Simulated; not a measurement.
Start from NaF in the rock salt structure (space group Fm-3m, No. 225; a = 4.7012 Å). Axes: x, y, z lie along the cube axes.

The values are results of PBE (PAW; 420 eV plane waves; no SOC), not measurements.

Strains are applied to the cell and any free atomic positions relax.

One change was made to it. Results:

The energy rises by 0.9 meV/atom; the band gap grows by 0.078 eV (6.09 eV → 6.16 eV); the electron mass stays 0.56 mₑ (at Γ).

Question: Which change produced these results?
A. uniaxial strain ε_zz = +3.00 %
B. uniaxial strain ε_zz = −1.50 %
C. uniaxial strain ε_zz = −0.50 %
D. uniaxial strain ε_zz = +2.50 %

Answer: B, uniaxial strain ε_zz = −1.50 %. For comparison, the band gap in the other runs: uniaxial strain ε_zz = +2.50 % gives 5.96 eV; uniaxial strain ε_zz = −0.50 % gives 6.11 eV; uniaxial strain ε_zz = +3.00 % gives 5.93 eV.

Masses are band curvatures over ±0.01 Å⁻¹ around the edge. Whether these cells are dynamically stable was not tested.
